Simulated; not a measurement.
**TiS$_{3}$ (space group P2_1/m, No. 11; layered, stacked along the Cartesian z axis)**

```xyz
8
Lattice="4.9031 0.0000 0.0000 0.0000 3.3727 0.0000 -1.0896 0.0000 8.6129" Properties=species:S:1:pos:R:3 pbc="T T T"
Ti     0.6797     2.5295     5.6427
Ti     3.1338     0.8432     2.9702
S      4.1393     2.5295     1.4538
S     -0.3258     0.8432     7.1591
S      0.6780     0.8432     3.8617
S      3.1355     2.5295     4.7513
S      1.7260     0.8432     7.1068
S      2.0875     2.5295     1.5061
```

All numbers come from PBE-D3(BJ) (plane waves to 420 eV, PAW, no spin-orbit coupling). Γ-centred 7×10×4 mesh, Fermi–Dirac width 0.05 eV.

```json
{
 "volume_per_atom": "17.80 Å³",
 "density": "3.36 g/cm³",
 "band_gap": "0.23 eV, indirect, k = (0.143, 0, 0) in the run's primitive reciprocal basis → B",
 "Lowest conduction-band minima above the VBM": "B (0, 0, 1/2) 0.23 eV; A (1/2, 0, 1/2) 0.51 eV; Y₂ (1/2, 0, 0) 0.53 eV",
 "total_energy": "-1302.822 eV/atom (σ→0; compares only within this code and set-up)"
}
```

No phonon test of stability was made. All final runs are without spin polarisation. The zero or small gap of TiS3 can change with the level of theory.

The program is a first-principles code.
